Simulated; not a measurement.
**PBE against r2SCAN: GaN, tensor shear ε_xz = −0.31 %**

The parent structure is GaN in the wurtzite structure (space group P6_3mc, No. 186; a = 3.218 Å, c = 5.243 Å). Axes: x lies along a and z along c of the hexagonal cell.

(Cell as relaxed with PBE.)

Levels (PAW): PBE (420 eV, without spin-orbit coupling); r2SCAN (500 eV, no spin-orbit coupling).

Each level relaxes its own structure.

```
base                      PBE    r2SCAN
-------------------  --------  --------
volume per atom      11.76 Å³  11.37 Å³
lattice parameter a   3.218 Å   3.183 Å
band gap              1.71 eV   2.35 eV
```

Modification: tensor shear ε_xz = −0.31 % (engineering shear γ = -0.0062), atoms relaxed at fixed cell.

```json
[
 {"quantity": "band gap", "PBE": "1.70 eV", "r2SCAN": "___"},
 {"quantity": "pressure (mean of the normal stresses, compression positive)", "PBE": "0.00 GPa", "r2SCAN": "___"},
 {"quantity": "electron mass", "PBE": "0.14 mₑ along z, 0.16 mₑ across (at Γ)", "r2SCAN": "___"}
]
```

Problem. Given the PBE results, estimate those of r2SCAN.

Solution. 
- band gap, r2SCAN: 2.34 eV
- pressure (mean of the normal stresses, compression positive), r2SCAN: 0.00 GPa
- electron mass, r2SCAN: 0.17 mₑ along z, 0.19 mₑ across (at Γ)

PBE's band gap lies 0.64 eV below r2SCAN's; the two agree on the pressure. Neither level is exact; r2SCAN is the comparison here, not a measurement.

The cells carry an imposed strain or load. Masses are band curvatures over ±0.01 Å⁻¹ around the edge. Stability against distortions was not tested.
